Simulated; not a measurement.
Results of LDA (PAW) for antifluorite Na2O.

Run with plane-wave cutoff 520 eV, 10×10×10 k mesh, Fermi–Dirac smearing 0.01 eV, scalar-relativistic PAW data made under PBE.

Pressure at four volumes; x = ln(V/13.157 Å³). One pressure is withheld.

```json
[
 {"V (Å³/atom)": "12.367", "x": "-0.0619", "P (GPa)": "?"},
 {"V (Å³/atom)": "12.630", "x": "-0.0409", "P (GPa)": "2.56"},
 {"V (Å³/atom)": "13.157", "x": "0.0000", "P (GPa)": "0.01"},
 {"V (Å³/atom)": "13.946", "x": "0.0582", "P (GPa)": "-2.92"}
]
```

Pass a parabola P(x) through the three rows shown, estimate the bulk modulus and its pressure derivative near zero pressure, and predict the withheld pressure.

Slopes between the rows: (0.01 − (2.56))/(0.0000 − (-0.0409)) = -62.35 and (-2.92 − (0.01))/(0.0582 − (0.0000)) = -50.34 GPa. Their difference over the span 0.0991 is c = 12.01/0.0991 = 121.2 GPa, so P(x) = 2.56 + (-62.35)(x − (-0.0409)) + 121.2 (x − (-0.0409))(x − (0.0000)). At the middle row B = −dP/dx = −[-62.35 + 121.2 × 0.0409] = 57.4 GPa, and B′ = dB/dP = 2c/B = 4.2. At x = -0.0619 the parabola gives 4.03 GPa; the run gives 4.06 GPa. The Birch–Murnaghan fit to the energies at all volumes has B0 = 57.1 GPa and B′ = 4.4.

The program is an electronic-structure code.
